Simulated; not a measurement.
How the surface energy of the (111) face (lowest termination tried) of fluorite CoSi₂ moves with the method

No measured value is used here.

| level (code) | value (J/m²) |
|---|---|
| PBE | [?] |
| PBEsol | 1.74 |
| r²SCAN | 1.71 |

**Question.** Fill in the missing entries.

**Answer.** 
- PBE, value (J/m²): 1.48

Computed faces are unreconstructed. Each level is taken at its own relaxed cell. The program's density-functional and Hartree–Fock values are scalar-relativistic unless marked +SOC, with PAW data made under PBE.
